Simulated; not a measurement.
Data:

```yaml
crystal:
  lattice:
    - [4.51648, 0.00000, 0.00000]
    - [-2.25824, 3.91138, 0.00000]
    - [0.00000, 0.00000, 5.29456]
  atoms:
    - { symbol: Si, position: [0.33333, 0.66667, 0.97412] }
    - { symbol: Si, position: [0.66667, 0.33333, 0.47412] }
    - { symbol: S, position: [0.33333, 0.66667, 0.40068] }
    - { symbol: S, position: [0.66667, 0.33333, 0.90068] }
```

No spin polarisation.

Calculations: r2SCAN/PAW, no spin-orbit coupling. k-mesh 9×9×6 (Γ-centred); smearing 0.05 eV (Fermi–Dirac).

**Question.** Estimate the gap character.

**Answer.** Indirect, H → K–Γ (83 % along).

**Question.** Estimate the band gap.

**Answer.** 0.28 eV.

Stability against distortions was not tested. The cell was made from SiC by this change: C → S; the result is a hypothetical phase, not in the database extracts checked. SiS changed shape or symmetry markedly on relaxing and may have left the parent's structure type. The zero or small gap of SiS can change with the level of theory.
